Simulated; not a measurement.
## Uncharged defects in Al (fcc)

Each row is a formation energy against the perfect crystal and the reservoirs in brackets; V_X is an empty X site, X_Y an X atom on a Y site, X_i an atom off the sites. Values in eV.

Computed with an electronic-structure code (plane waves, PAW), the program's default PAW set, cutoff 420 eV, 500 eV for r2SCAN. The structures are at rest with PBE, within the held lattices; other levels are single points on them. Neutral cells; Fermi-Dirac smearing of at most 0.10 eV in the solids, energies taken to zero width. The lattices are those relaxed with PBE, so at other levels the solids can be strained, which adds to the spread. Larger cells are relaxed from a start prepared with the learned potential CHGNet, on a coarser mesh till forces fall under 0.03 eV/Å, which some starts already meet. A dispersion term (D3(BJ), or D4 for r2SCAN) was computed beside these levels and is taken off wherever the name lacks it. The PAW files were made for PBE and serve at the other functionals too. Space groups of crystals are read within 0.01 Å. Nuclei at rest; no vibrational terms. No structure search was made; lower ones may exist. No Hubbard U is applied. Spin states are those reached from the starting moments, not proven ground states. No correction for cell size. Fe_Al (64 sites; Fe (bcc)); parallel moments: The state moves with the level: A has a net moment of 2.4 μB with r2SCAN and 1.5 μB with PBE; Fe (bcc) has a net moment of 2.6 μB with r2SCAN and 2.2 μB with PBE. Fe_Al (64 sites; Fe (bcc)); parallel moments: The state moves with the level: A has a net moment of 1.0 μB with LDA and 1.5 μB with PBE. For some rows: the cell is small for its defects, so this is an ordered compound on the host's lattice rather than an isolated defect. For some rows: mesh and cell size may move defect energies by 0.1 eV or more. For some rows a cell is symmetric and got no random move, so less symmetric positions weren't tried.

```
system                                                                                                            PBE  r2SCAN  PBEsol   RPBE    LDA
--------------------------------------------------------------------------------------------------------------  -----  ------  ------  -----  -----
8 H_i + V_Al (108 sites; V_Al amid 12 Al; H_i amid 3 Al and 3 H; H_i amid 3 Al and 3 H; 1.9 Å apart; H2 (gas))   3.76       ?    2.80   4.87   1.42
Fe_Al (64 sites; Fe (bcc)); parallel moments                                                                    -0.30    0.02   -0.17  -0.38  -0.13
Cl_i (64 sites; Cl_i amid 6 Al; Cl2 (gas))                                                                       3.71    3.87    3.18   4.35   2.41
H_i (108 sites; H_i amid 4 Al; H2 (gas))                                                                         0.68       ?    0.52   0.85   0.32
Nb_Al (64 sites; Nb (bcc))                                                                                      -0.96   -1.05   -0.95  -0.95  -0.97
Ni_Al (108 sites; Ni (fcc))                                                                                     -0.77   -0.64   -0.63  -0.88  -0.53
O_i (64 sites; O_i amid 6 Al; O2 (gas))                                                                         -1.79   -1.89   -2.07  -1.41  -2.61
H_i (64 sites; H_i amid 6 Al; H2 (gas))                                                                          0.85    0.89    0.66   1.02   0.50
4 Sc_Al (32 sites; 4.1 Å apart; Sc (hcp))                                                                       -6.76   -7.55   -7.23  -6.33  -7.82
Zr_Al (64 sites; Zr (hcp))                                                                                      -1.13       ?   -1.24  -1.04  -1.36
```

**Question.** Fill in the missing entries.

**Answer.** 
- 8 H_i + V_Al (108 sites; V_Al amid 12 Al; H_i amid 3 Al and 3 H; H_i amid 3 Al and 3 H; 1.9 Å apart; H2 (gas)), r2SCAN: 3.43
- H_i (108 sites; H_i amid 4 Al; H2 (gas)), r2SCAN: 0.69
- Zr_Al (64 sites; Zr (hcp)), r2SCAN: -1.23

The program is a code for electronic structure.
